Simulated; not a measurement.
Cell and atoms of amorphous Si16O24C16H40: The frame is taken from the quench, at a set temperature of 300 K (mean kinetic temperature of the stretch 352 K), run with the CHGNet potential and a short-range wall. O atoms were pushed apart under 1.9 Å during the dynamics, to hinder bonds among them. The volume is set by the preparation, not predicted. It is a model cell: composition and starting density were chosen by hand, and all elements were melted together. Levels lie close to the Fermi energy in this frame, and no moments were tried. The stretch lasted under a few ps.

```
CELL_PARAMETERS angstrom
     11.38288     0.00000     0.00000
      0.00000    11.38288     0.00000
      0.00000     0.00000    11.38288
ATOMIC_POSITIONS crystal
  Si 0.84263 0.61965 0.43523
  Si 0.26506 0.40867 0.53040
  Si 0.47307 0.83445 0.14588
  Si 0.55925 0.20095 0.83504
  Si 0.65576 0.90713 0.69705
  Si 0.50556 0.64283 0.24403
  Si 0.75192 0.34580 0.49018
  Si 0.66151 0.84286 0.91146
  Si 0.29242 0.48062 0.32876
  Si 0.69084 0.16656 0.67892
  Si 0.05630 0.17433 0.84679
  Si 0.50402 0.74828 0.73391
  Si 0.38288 0.67804 0.54913
  Si 0.10352 0.40368 0.71530
  Si 0.82922 0.40037 0.74246
  Si 0.18769 0.01987 0.84249
  O  0.78978 0.34156 0.87776
  O  0.28895 0.54094 0.47032
  O  0.61645 0.77802 0.64103
  O  0.63316 0.57477 0.26051
  O  0.61455 0.70143 0.88517
  O  0.50485 0.78443 0.28561
  O  0.80744 0.25428 0.38482
  O  0.16179 0.43445 0.01682
  O  0.33816 0.88610 0.13102
  O  0.54523 0.89679 0.79901
  O  0.41291 0.54885 0.28326
  O  0.96522 0.44075 0.72972
  O  0.04823 0.18004 0.99349
  O  0.12996 0.27902 0.78169
  O  0.15075 0.91706 0.92755
  O  0.61251 0.35354 0.46966
  O  0.32529 0.80593 0.49191
  O  0.79213 0.48477 0.46044
  O  0.12693 0.38542 0.57333
  O  0.56298 0.23835 0.69352
  O  0.84548 0.66556 0.27065
  O  0.69018 0.11698 0.82135
  O  0.48454 0.69189 0.10071
  O  0.74571 0.88067 0.25825
  C  0.78906 0.88288 0.79667
  C  0.00089 0.62096 0.46636
  C  0.31334 0.22332 0.33593
  C  0.17986 0.46819 0.11197
  C  0.17879 0.51821 0.21931
  C  0.26393 0.08094 0.16508
  C  0.50691 0.30495 0.03458
  C  0.30672 0.33562 0.38485
  C  0.66563 0.03222 0.59153
  C  0.71772 0.33253 0.96608
  C  0.92149 0.26310 0.35106
  C  0.24501 0.17993 0.23877
  C  0.84744 0.78256 0.76507
  C  0.60022 0.31178 0.94982
  C  0.80412 0.28374 0.63489
  C  0.30225 0.97077 0.20656
  H  0.96559 0.19944 0.41066
  H  0.63095 0.50289 0.30786
  H  0.02735 0.94176 0.54553
  H  0.89310 0.24127 0.62173
  H  0.76349 0.96291 0.28240
  H  0.48833 0.22382 0.07638
  H  0.67606 0.86080 0.31116
  H  0.30806 0.06013 0.86765
  H  0.75921 0.70646 0.47761
  H  0.04540 0.69200 0.41300
  H  0.48619 0.63475 0.47698
  H  0.84678 0.96289 0.80246
  H  0.00984 0.65269 0.56162
  H  0.14969 0.89975 0.00502
  H  0.57917 0.05234 0.54845
  H  0.83420 0.70785 0.82905
  H  0.95536 0.35174 0.33357
  H  0.72636 0.02995 0.51428
  H  0.56396 0.92610 0.10705
  H  0.19769 0.97651 0.71736
  H  0.24877 0.08494 0.07100
  H  0.56355 0.68023 0.95065
  H  0.25258 0.84952 0.50791
  H  0.97464 0.21691 0.02406
  H  0.74796 0.35007 0.04958
  H  0.87688 0.76778 0.67963
  H  0.77181 0.61578 0.25452
  H  0.36969 0.16069 0.37841
  H  0.18706 0.49842 0.75468
  H  0.36426 0.38098 0.62446
  H  0.74491 0.50882 0.73067
  H  0.08909 0.54992 0.24103
  H  0.98458 0.97833 0.58432
  H  0.27943 0.94466 0.29569
  H  0.42937 0.35939 0.01587
  H  0.80276 0.74427 0.25878
  H  0.19113 0.24656 0.19160
  H  0.04755 0.54200 0.45092
  H  0.56556 0.31131 0.52663
  H  0.44597 0.12000 0.85366
```

The numbers are results of PBE, scalar-relativistic without spin-orbit coupling (plane waves to 420 eV, PAW), not measurements. Sampling: the zone centre alone; Fermi-Dirac width 0.02 eV; no spin polarisation. One k-point is coarse where levels lie close to the Fermi energy, as here: forces can move by some tenths of an eV/Å on a denser mesh.

Problem. What static pressure (without the ions' kinetic part) does the frame have on this sampling and cutoff?

Solution. 0.57 GPa

Problem. Give the DFT forces beside those of the CHGNet potential, and the mean absolute difference of the components.

Solution. 
```tsv
atom	Fx	Fy	Fz	Fx CHGNet	Fy CHGNet	Fz CHGNet
Si1	0.62	-1.51	-0.26	0.02	-1.02	-0.16
Si2	2.31	-3.07	-0.74	1.28	-1.60	0.04
Si3	0.74	0.17	0.54	0.90	-0.16	0.32
Si4	-0.39	-0.84	1.44	-0.06	-1.14	0.28
Si5	1.44	0.64	-0.17	0.45	0.28	-0.52
Si6	-0.07	1.18	-1.32	0.40	0.74	-0.94
Si7	1.40	-0.29	-1.04	1.31	0.45	-0.72
Si8	0.77	1.71	1.97	0.25	0.92	-0.27
Si9	0.69	-0.28	-0.58	0.06	0.66	-0.66
Si10	1.06	0.05	0.70	0.30	0.07	1.03
Si11	-0.99	-1.42	0.39	-0.50	-0.39	0.26
Si12	-0.57	-0.45	1.24	-0.20	0.11	-0.14
Si13	-1.67	0.14	-0.04	-0.01	0.59	-0.20
Si14	0.43	-0.08	0.41	0.12	-0.05	0.07
Si15	-1.96	0.28	1.92	-1.72	0.95	0.67
Si16	0.64	0.87	-1.56	0.49	1.28	-1.46
O17	2.81	0.47	-2.16	1.60	0.46	-0.72
O18	-0.94	1.43	-0.21	-0.77	0.82	0.15
O19	-0.15	-0.22	-0.65	0.01	-0.29	-0.68
O20	0.89	0.00	0.06	0.32	0.08	-0.14
O21	0.51	-0.41	-1.21	0.29	0.15	-0.59
O22	0.16	-0.20	0.09	-0.10	-0.17	-0.12
O23	-2.10	1.40	0.44	-0.84	1.30	-0.01
O24	0.65	-0.27	-0.19	0.22	-0.27	-0.37
O25	0.35	-1.47	-0.70	0.04	-0.15	0.27
O26	0.58	0.33	-0.39	0.07	-0.13	0.61
O27	-0.65	-0.44	-0.13	-0.57	-0.41	-0.05
O28	-0.02	0.40	0.47	0.14	0.19	0.43
O29	-1.38	1.03	0.57	-0.85	0.73	0.08
O30	0.45	1.47	-0.41	0.00	0.55	0.12
O31	-0.84	-1.39	-2.62	-0.34	-0.57	-2.81
O32	-0.55	-0.10	-0.04	-0.55	0.08	-0.38
O33	0.37	-0.52	-0.42	0.04	-0.95	0.26
O34	0.48	0.88	-0.56	0.15	-0.17	-0.04
O35	0.61	0.34	0.22	0.57	0.23	-0.09
O36	0.00	0.29	-0.77	0.02	0.14	0.12
O37	-1.54	-0.86	0.99	-1.60	-0.11	0.32
O38	-1.29	1.02	-1.21	-0.90	0.73	-0.94
O39	0.17	0.15	0.32	0.06	0.17	0.22
O40	-1.23	0.27	1.70	-1.10	0.15	1.31
C41	-2.27	1.75	-0.21	-0.14	1.31	0.29
C42	-0.09	3.11	0.88	0.17	2.72	0.93
C43	-2.27	-1.64	-1.99	-0.95	0.42	-0.69
C44	-1.22	1.42	1.36	-0.38	0.87	1.26
C45	-0.25	-0.48	-1.18	-0.09	-0.52	-0.77
C46	1.19	-2.85	1.45	0.43	-0.85	1.21
C47	-0.29	0.99	-0.27	0.60	1.16	-1.83
C48	-0.76	1.92	1.72	-0.51	-0.96	0.47
C49	-0.41	0.60	-1.50	-0.39	0.40	-0.97
C50	-3.27	0.27	-1.72	-1.56	-0.19	-2.71
C51	0.75	-0.97	1.09	-0.56	-1.04	1.38
C52	0.96	2.27	0.28	0.28	0.73	-0.72
C53	0.07	-3.08	1.96	-0.74	-1.09	2.64
C54	0.18	-0.76	-0.09	-1.23	-0.45	1.09
C55	-0.05	-1.00	-0.92	-0.03	-0.70	-0.55
C56	-1.60	2.96	-0.18	-0.72	1.38	-0.70
H57	1.05	0.48	-0.96	1.08	0.42	-0.80
H58	-0.37	0.11	-0.15	-0.12	0.01	0.02
H59	-0.57	0.46	0.45	-0.52	0.44	0.48
H60	-0.80	0.28	-0.13	-0.42	0.01	0.00
H61	0.16	-0.98	-0.47	0.15	-0.71	-0.28
H62	-0.24	-0.86	0.91	-0.20	-1.06	0.90
H63	0.88	0.38	-1.17	0.82	0.26	-0.93
H64	0.43	0.22	0.18	0.21	-0.10	0.22
H65	-0.20	0.34	0.24	-0.01	0.11	0.05
H66	-0.45	-0.57	0.44	-0.34	-0.59	0.37
H67	0.22	0.55	-0.55	-0.18	0.55	0.26
H68	-0.48	0.40	0.07	-0.80	-0.35	0.25
H69	0.09	-0.70	-1.10	0.13	-0.59	-0.99
H70	0.16	-0.43	3.46	-0.04	-0.92	3.74
H71	0.28	-0.33	0.31	0.23	-0.43	0.31
H72	0.49	0.07	-1.28	0.52	0.24	-0.94
H73	0.19	-0.21	-0.03	0.10	-0.11	-0.04
H74	-0.09	-0.57	0.65	0.00	-0.41	0.63
H75	-0.91	-0.73	0.40	-0.58	-0.57	-0.08
H76	-0.09	-0.21	0.16	-0.09	-0.33	0.12
H77	0.15	0.45	-0.22	-0.04	0.32	-0.13
H78	-0.29	-0.33	0.50	-0.39	-0.37	0.64
H79	0.68	-0.77	0.37	0.44	-0.26	-0.02
H80	1.11	-0.52	-0.28	0.89	-0.48	-0.29
H81	1.20	0.64	2.31	1.34	0.57	2.44
H82	1.37	-0.47	-1.44	0.81	-0.57	-1.78
H83	-0.02	-0.06	-0.71	0.37	-0.16	-0.28
H84	0.51	-0.67	0.33	0.43	-0.34	0.40
H85	-0.49	-0.23	0.09	-0.19	0.01	0.11
H86	-1.33	0.58	-0.33	-1.07	0.31	-0.43
H87	0.88	-0.89	0.05	0.87	-0.96	0.07
H88	0.56	-0.13	-0.09	0.38	-0.02	0.14
H89	0.53	-0.45	-0.47	0.53	-0.45	-0.48
H90	0.63	-0.16	0.28	0.23	-0.35	0.40
H91	0.08	-0.07	0.19	0.09	0.04	0.19
H92	0.97	0.48	0.30	1.00	0.24	0.22
H93	0.14	-0.24	0.62	0.19	-0.32	0.50
H94	0.33	-1.18	0.06	0.39	-1.15	-0.09
H95	-0.60	0.01	0.22	-0.53	-0.18	0.36
H96	1.40	1.12	0.06	1.13	0.82	-0.14
```
(forces in eV/Å)
Mean absolute difference 0.396 eV/Å against an r.m.s. DFT component of 1.01 eV/Å.
